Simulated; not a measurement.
Input for TaS2 alone, frozen as in the stack (TaS2 trigonal-prismatic (1H)):

Input:
```yaml
crystal:
  lattice:
    - [3.312845035, 0.0, 0.0]
    - [-1.656422518, 2.869007959, 0.0]
    - [0.0, 0.0, 27.38]
  atoms:
    - { symbol: S, position: [0.0, 0.0, 0.551900681] }
    - { symbol: Ta, position: [0.666666667, 0.333333333, 0.608906239] }
    - { symbol: S, position: [0.0, 0.0, 0.666178923] }
  symmetry: { detect: true }
basis:
  ecutwfc: 420
  ecutrho_ratio: 4
  xc_grid: 2
kpoints:
  mp_grid: { grid: [15, 15, 1] }
hamiltonian:
  xc: pbe
  dispersion: d3bj
  pseudopotentials: { kind: paw }
scf:
  n_extra_bands: 13
  occupations: { method: fermi_dirac, width: 0.05 }
output:
  forces: true
  eigenvalues: true
efield:
  axis: 3
  dipole_correction: true
```

The numbers are results of PBE+D3(BJ) (plane waves to 420 eV, PAW), not measurements. No spin–orbit coupling; the runs are not spin-polarised. Its k-point mesh 15×15×1, Fermi–Dirac width 0.05 eV. A dipole correction is on.

### Question
What does the end of the output print (band table and long remarks left out, numbers rounded to eight decimals)?

### Answer
```
SCF converged after 7 iterations
Free energy (F): -11740.424098 eV
Harris-Foulkes:  -11740.424098 eV  (|F-HF|=4.07e-8)
Internal energy: -11740.405471 eV  (E = F + TS)
E sigma→0 (E₀):  -11740.414784 eV
Entropy (-TS):   -0.018628 eV (-6.209 meV/atom)
Fermi energy:    -2.448418 eV
Dipole field:    D = -0.000663 V/Å  (p = -0.000953 e·Å, saw-weighted, corrected)
Work function:   Φ+ = 5.9185 eV   Φ− = 5.9003 eV
Levels:          The Fermi level and band energies are counted from a zero that moves with the ramp; work functions are not
--- Per-component energies (eV) ---
  E_band       = -491.498020
  E_kinetic    = 580.475423
  E_local      = -20456.010296  (includes V_loc(G=0)·N_el)
  E_nonlocal   = 71.170568
  E_hartree    = 9907.790912
  E_xc         = -413.243986
  E_vxc        = -379.628677  (∫ρ·V_xc dr)
  E_paw        = -9597.281538  (= ΣΔE_a)
  E_vpaw       = -123.088809  (= ΣTr[D̂ρ^β])
  E_aug_tail   = 0.000156  (compensation charges beyond the density's cutoff)
  E_efield     = 0.000000  (sawtooth field / dipole correction)
  E_vefield    = -0.000031  (∫n·V_field dr)
  E_ewald      = 8167.558646
  E_disp       = -0.865357  (pairwise vdW)
  E_smearing   = -0.018628  (= −TS)
  E_closure    = 0.000000  (closes the sum)
  Σ components = -11740.424098   (vs F -11740.424098, Δ=0.00e0)
--- Forces (eV/Å), atoms counted from 1 ---
  atom   1  S      0.00000000    0.00000000    -0.07795549
  atom   2  Ta    0.00000000    0.00000000     0.08498247
  atom   3  S      0.00000000    0.00000000    -0.00700523
  max |Σ_I F_I| component: 2.18e-5 eV/Å
```

Cost: around 6 core-seconds (rough).
